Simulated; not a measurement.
# MgSe: stress against strain

MgSe (rock salt, Fm-3m, 20.888 Å³/atom at rest) under an equal strain ε in the (111) plane with the normal axis free, as in a coherent film. PBE in a plane-wave DFT program (PAW, default set), 420 eV, 10×10×10 Γ-centred mesh, Fermi-Dirac smearing 0.05 eV; ions are relaxed within the symmetry of each cell. Stress is positive for a compressed cell.

Here s stands for strain and y for stress xx.

```
strain (%)  stress xx (GPa)
----------  ---------------
-1.25                  1.73
-0.83                  1.13
-0.42                  0.57
0.00                   0.01
0.42                  -0.54
0.83                  -1.05
1.25                  -1.56
2.50                      ?
```

The 7 complete rows are fitted with a straight line, y against s. Means: s 0, y 0.041. About the means, the sum of products is -6.3881 and the sum of squares of s is 4.8556; the slope is their ratio. Least squares gives y = 0.041 - 1.3156·s. Residuals (row less fit): 0.044, -0.003, -0.024, -0.031, -0.028, 0.001, 0.044; standard error 0.035 (degrees of freedom: 5). The slope gives the biaxial elastic modulus of this plane = 132 ± 1.6 GPa.

**Question.** What does the fit predict for y at s = 2.50, and how far is the calculated value from it?

**Answer.** y = 0.041 - 1.3156 × 2.50 = -3.248 GPa. The calculation gives -2.99 GPa, 0.258 GPa above the prediction (5.5 % of the range of y in the table). The row lies outside the fitted rows, so this is an extrapolation. From the scatter of the fitted rows alone, a prediction at this place has a standard error of 0.055 GPa, so the miss is 4.7 times that.

One order more, fitted to all 13 runs of the series, follows each within 0.01, so the miss is the next term of a smooth law. Rows are the converged runs of the series near zero and its far end; series whose fitted rows scatter by over a few per cent of the range, as at a crossing or softening among them, aren't shown in this form. Most that stay on the fit to the last digits aren't either.
